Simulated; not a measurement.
Starting geometry of a relaxation of a model of amorphous Zr20O43In2, as a machine-learned potential (CHGNet) left it. It is a model cell: composition and starting density were chosen by hand, and all elements were melted together.

```
CELL_PARAMETERS angstrom
      9.43807     0.00000     0.00000
      0.00000     9.43807     0.00000
      0.00000     0.00000     9.43807
ATOMIC_POSITIONS crystal
  Zr 0.32398 0.44481 0.79037
  Zr 0.63591 0.55087 0.67151
  Zr 0.91253 0.39595 0.18513
  Zr 0.39558 0.54246 0.37747
  Zr 0.26056 0.21491 0.32954
  Zr 0.11646 0.79584 0.36666
  Zr 0.01862 0.44767 0.53252
  Zr 0.40182 0.05788 0.92607
  Zr 0.90489 0.68861 0.99164
  Zr 0.09560 0.16966 0.74167
  Zr 0.74464 0.17329 0.78836
  Zr 0.52379 0.95046 0.53007
  Zr 0.72248 0.70163 0.33859
  Zr 0.57844 0.74607 0.99847
  Zr 0.94081 0.09301 0.43742
  Zr 0.07674 0.05159 0.08475
  Zr 0.55855 0.40578 0.06802
  Zr 0.21012 0.83199 0.70538
  Zr 0.86589 0.79973 0.64971
  Zr 0.23359 0.65534 0.04456
  O  0.89285 0.31854 0.39516
  O  0.12854 0.20526 0.51165
  O  0.30964 0.22634 0.79864
  O  0.56561 0.23444 0.92747
  O  0.29758 0.10424 0.11548
  O  0.64298 0.32973 0.65816
  O  0.04461 0.53618 0.04701
  O  0.26527 0.67403 0.26299
  O  0.89591 0.06140 0.21298
  O  0.41582 0.52498 0.60248
  O  0.03111 0.97003 0.62418
  O  0.06708 0.81660 0.11127
  O  0.62381 0.51832 0.42703
  O  0.94011 0.14904 0.91140
  O  0.30432 0.83903 0.50187
  O  0.11574 0.40167 0.72366
  O  0.43223 0.13289 0.44532
  O  0.13214 0.01054 0.32329
  O  0.57397 0.87164 0.32227
  O  0.43643 0.35706 0.26833
  O  0.53288 0.54178 0.86936
  O  0.76165 0.78285 0.12839
  O  0.90255 0.22892 0.64695
  O  0.54310 0.61286 0.17847
  O  0.88930 0.84668 0.42230
  O  0.37699 0.82088 0.00624
  O  0.73293 0.71816 0.83338
  O  0.60254 0.97163 0.99403
  O  0.08578 0.26222 0.17625
  O  0.71355 0.98965 0.69486
  O  0.33256 0.46038 0.01594
  O  0.65130 0.75324 0.55742
  O  0.91845 0.58138 0.31000
  O  0.69931 0.28297 0.19556
  O  0.41334 0.93995 0.72924
  O  0.77188 0.49416 0.03514
  O  0.85022 0.56627 0.62259
  O  0.24964 0.65261 0.81937
  O  0.00048 0.77574 0.81929
  O  0.08406 0.68443 0.55355
  O  0.17887 0.99973 0.87345
  O  0.71239 0.08420 0.43600
  O  0.20948 0.43212 0.40432
  In 0.68058 0.03312 0.19654
  In 0.63066 0.28896 0.42436
```

Level of theory: PBE, scalar-relativistic without spin-orbit coupling (plane waves to 420 eV, PAW). Sampling: the zone centre alone; Fermi-Dirac width 0.02 eV; no spin polarisation. The cell may change its shape at fixed volume.

Neighbours within Zr-Zr 3.41 Å, Zr-O 2.62 Å, Zr-In 3.27 Å, O-O 1.58 Å, O-In 2.50 Å, In-In 3.12 Å count as bonded. Two cations that share two anions don't count as bonded, nor two that share one unless they lie closer than Zr-Zr 3.32 Å, Zr-In 3.18 Å, In-In 3.04 Å.

Question: What does the relaxation do?

Answer: The energy falls by 11 meV/atom in 18 steps, and the largest force component goes from 0.45 to 0.026 eV/Å. The calculation finished and met its thresholds. Stress components of up to 4.7 GPa stay. Mean coordination at one set of cut-offs (metal atoms count anions alone where O, N, F or Cl are present): Zr 6.65 to 6.55, O 3.35 to 3.28, In 5.50 to 5.00.

Question: Which 12 atoms move most, and how (Å, apart from the cell's own change and a common shift)?

Answer: 
```tsv
atom	dx	dy	dz
O53	-0.33	-0.03	-0.50
O50	0.42	0.13	0.35
In65	0.44	0.18	0.08
Zr12	-0.38	-0.10	-0.15
O56	0.03	-0.27	-0.30
Zr11	0.16	0.24	0.13
O34	0.13	0.24	0.12
Zr3	0.01	-0.16	-0.20
O48	-0.18	0.05	0.17
O37	-0.17	-0.12	-0.04
Zr19	-0.06	0.15	0.13
Zr9	-0.10	-0.17	0.06
```
